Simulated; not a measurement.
Start of a relaxation of (ZnO)13/(TiC)1 rock salt (110) superlattice on ZnO (ZnO held in this type, which need not be the stable form):

```xyz
28
Lattice="3.0618 0.0000 0.0000 0.0000 4.3300 0.0000 0.0000 0.0000 21.4384" Properties=species:S:1:pos:R:3 pbc="T T T"
Zn     0.0000     0.0000     0.0000
O      0.0000     2.1650     0.0000
Zn     1.5309     2.1650     1.5309
O      1.5309     0.0000     1.5309
Zn     0.0000     0.0000     3.0618
O      0.0000     2.1650     3.0618
Zn     1.5309     2.1650     4.5927
O      1.5309     0.0000     4.5927
Zn     0.0000     0.0000     6.1235
O      0.0000     2.1650     6.1235
Zn     1.5309     2.1650     7.6544
O      1.5309     0.0000     7.6544
Zn     0.0000     0.0000     9.1853
O      0.0000     2.1650     9.1853
Zn     1.5309     2.1650    10.7162
O      1.5309     0.0000    10.7162
Zn     0.0000     0.0000    12.2471
O      0.0000     2.1650    12.2471
Zn     1.5309     2.1650    13.7780
O      1.5309     0.0000    13.7780
Zn     0.0000     0.0000    15.3089
O      0.0000     2.1650    15.3089
Zn     1.5309     2.1650    16.8397
O      1.5309     0.0000    16.8397
Zn     0.0000     0.0000    18.3706
O      0.0000     2.1650    18.3706
Ti     1.5309     2.1650    19.9045
C      1.5309     0.0000    19.9045
```

Calculation: PBE (plane waves to 420 eV, PAW). No spin–orbit coupling; the runs are not spin-polarised. Its k-point mesh 12×9×2, Fermi–Dirac width 0.05 eV.

Held fixed: cell quantities a, b, angles; free forces relaxed under 0.02 eV/Å.

Problem. What does it relax into, and how much energy is released?

Solution. The energy falls by 0.171 eV, and the end has space group Pmmm, which the start had and the run cannot lower.

```xyz
28
Lattice="3.0618 0.0000 0.0000 0.0000 4.3300 0.0000 0.0000 0.0000 21.5563" Properties=species:S:1:pos:R:3 pbc="T T T"
Zn     0.0000     0.0000    -0.0801
O      0.0000     2.1650    -0.0948
Zn     1.5309     2.1650     1.6216
O      1.5309     0.0000     1.5825
Zn     0.0000     0.0000     3.0895
O      0.0000     2.1650     3.0678
Zn     1.5309     2.1650     4.6565
O      1.5309     0.0000     4.6313
Zn     0.0000     0.0000     6.1689
O      0.0000     2.1650     6.1569
Zn     1.5309     2.1650     7.7082
O      1.5309     0.0000     7.6998
Zn     0.0000     0.0000     9.2358
O      0.0000     2.1650     9.2358
Zn     1.5309     2.1650    10.7635
O      1.5309     0.0000    10.7718
Zn     0.0000     0.0000    12.3027
O      0.0000     2.1650    12.3147
Zn     1.5309     2.1650    13.8151
O      1.5309     0.0000    13.8403
Zn     0.0000     0.0000    15.3821
O      0.0000     2.1650    15.4039
Zn     1.5309     2.1650    16.8500
O      1.5309     0.0000    16.8891
Zn     0.0000     0.0000    18.5517
O      0.0000     2.1650    18.5665
Ti     1.5309     2.1650    20.0139
C      1.5309     0.0000    20.0139
```
